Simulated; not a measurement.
Start from Te (space group P3_121, No. 152; a = 4.3166 Å, c = 5.9549 Å; made of chains).

It is then changed as follows: full substitution Te → Se; the structure is relaxed again.

Levels (PAW): PBEsol (420 eV, scalar-relativistic without spin-orbit coupling); HSE06+SOC (420 eV, noncollinear with spin-orbit coupling).

The geometry is relaxed with PBEsol.

- PBEsol band gap: 0.40 eV

Task: How does going to HSE06+SOC change the band gap?

Result: The band gap goes up by 0.62 eV, from 0.40 eV to 1.02 eV.

Single points use the geometry relaxed with PBEsol. HSE06 was sampled on its mesh, a few special points and the semilocal edge points, so its gap is an upper bound. Differences between runs with and without spin-orbit coupling are approximate. Whether these cells are dynamically stable was not tested. No dispersion term is included in the PBEsol runs.
